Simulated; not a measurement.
Consider interstitial H in beta Si3N4, charge state +1. Computed with PBE, PAW (plane waves to 420 eV).

Cell of 84 host sites held at the relaxed PBE lattice; the Γ point alone; Fermi-Dirac width 0.01 eV, spin-restricted; finite-size errors left in. Energies are static. The charge state is imposed; whether it is stable for some Fermi level was not computed. Sites that were not tried may lie lower.

Barriers: single points on a 2×2×2 k-point mesh shifted by half a step along c at the bands' geometries.

Relaxed starting cell (atoms counted from 1):

```xyz
85
Lattice="15.3274 0.0000 0.0000 -3.8319 6.6370 0.0000 0.0000 0.0000 8.7798" Properties=species:S:1:pos:R:3 pbc="T T T"
Si     2.4496     1.1653     2.2030
Si     2.4508     1.1712     5.1273
Si     2.4496     1.1653     8.0516
Si    10.0948     1.1690     2.2022
Si    10.1001     1.1792     5.1273
Si    10.0948     1.1691     8.0524
Si     0.2337     2.6872     0.7374
Si     0.2241     2.6899     3.6651
Si     0.2241     2.6899     6.5895
Si     7.8592     2.6683     0.7374
Si     7.8746     2.6992     3.6652
Si     7.8746     2.6992     6.5894
Si     5.4389     1.5207     2.2046
Si     5.4465     1.5253     5.1273
Si     5.4389     1.5206     8.0500
Si    13.1101     1.5505     2.2011
Si    13.1040     1.5407     5.1273
Si    13.1101     1.5506     8.0536
Si     1.4227     5.4695     0.7374
Si     1.4144     5.4675     3.6656
Si     1.4144     5.4675     6.5890
Si     8.9258     5.5341     0.7375
Si     9.0540     5.4799     3.6704
Si     9.0540     5.4799     6.5843
Si    -1.5529     5.1035     0.7373
Si    -1.5719     5.1169     3.6736
Si    -1.5719     5.1169     6.5809
Si     6.0390     5.1047     0.7374
Si     6.0630     5.1152     3.6658
Si     6.0629     5.1153     6.5888
Si     3.6284     3.9393     2.2032
Si     3.6335     3.9440     5.1273
Si     3.6284     3.9392     8.0514
Si    11.3422     3.9357     2.2697
Si    11.3018     3.9581     5.1272
Si    11.3420     3.9357     7.9848
N      3.8402     2.2117     2.1994
N      3.8452     2.2160     5.1273
N      3.8403     2.2117     8.0552
N     11.4900     2.2296     2.1781
N     11.4979     2.2291     5.1272
N     11.4901     2.2296     8.0763
N      0.0299     4.4136     0.7375
N      0.0180     4.4181     3.6641
N      0.0180     4.4181     6.5906
N      7.6542     4.4032     0.7374
N      7.6715     4.4309     3.6591
N      7.6714     4.4309     6.5954
N      1.0247     2.1696     2.2020
N      1.0234     2.1733     5.1273
N      1.0247     2.1696     8.0527
N      8.7034     2.2135     2.1937
N      8.6927     2.2024     5.1273
N      8.7035     2.2137     8.0609
N      6.2778     1.9655     0.7374
N      6.2878     1.9774     3.6614
N      6.2879     1.9773     6.5932
N     13.9506     1.9800     0.7374
N     13.9400     1.9880     3.6621
N     13.9400     1.9882     6.5925
N      1.4317     6.4177     2.2013
N      1.4346     6.4207     5.1273
N      1.4317     6.4177     8.0533
N      9.0722     6.4417     2.2014
N      9.0903     6.4335     5.1273
N      9.0723     6.4417     8.0532
N      2.8281     4.4470     0.7374
N      2.8236     4.4467     3.6647
N      2.8236     4.4467     6.5899
N     10.5899     4.6655     0.7374
N     10.4852     4.4728     3.6667
N     10.4851     4.4726     6.5878
N      2.4116     0.2071     0.7374
N      2.4273     0.2150     3.6655
N      2.4272     0.2150     6.5891
N     10.1011     0.2129     0.7374
N     10.0839     0.2255     3.6631
N     10.0839     0.2255     6.5915
N     -2.4190     4.6643     2.2017
N     -2.4295     4.6625     5.1273
N     -2.4192     4.6644     8.0529
N      5.2244     4.6633     2.2040
N      5.2295     4.6672     5.1273
N      5.2244     4.6632     8.0506
H     -0.3883    -1.0718     0.7372
```
Cell charge +1.

End state 1 differs by these moves (Å; atoms that move under 0.08 Å are left out):

```
atom  element     Δx     Δy     Δz
----  -------  -----  -----  -----
16         Si  -0.01   0.12   0.00
22         Si   0.14  -0.12  -0.07
23         Si   0.01  -0.06   0.07
34         Si  -0.04   0.00  -0.07
64          N   0.24  -0.01   0.00
70          N  -0.09  -0.21   0.00
85          H  -0.76   0.85   1.46
```

Question: Give the forward and backward barriers to end state 1 at the level PBE, PAW.

Answer: forward 1.32 eV, backward 1.31 eV; at the saddle point atom 85 has neighbours N at 1.37, N at 1.43; Si at 1.81 Å. The program found a first-order saddle point.

End state 2 differs by these moves (Å; atoms that move under 0.08 Å are left out):

| atom | element | Δx | Δy | Δz |
|---|---|---|---|---|
| 1 | Si | 0.01 | 0.06 | 0.07 |
| 3 | Si | 0.00 | 0.06 | -0.07 |
| 22 | Si | 0.14 | -0.06 | 0.00 |
| 25 | Si | -0.03 | -0.13 | 0.00 |
| 34 | Si | -0.07 | 0.00 | -0.07 |
| 36 | Si | -0.07 | 0.00 | 0.07 |
| 70 | N | -0.10 | -0.20 | 0.00 |
| 73 | N | -0.21 | 0.00 | 0.00 |
| 85 | H | 1.56 | 1.30 | 0.00 |

Question: What is the computed forward and backward barriers to end state 2 (PBE, PAW)?

Answer: forward 2.35 eV, backward 2.33 eV; at the saddle point atom 85 has neighbours N at 1.71, N at 1.75; Si at 2.11 Å. The check of the saddle point's order was inconclusive, and it lies on a symmetry element of the cell, where a band can be held.
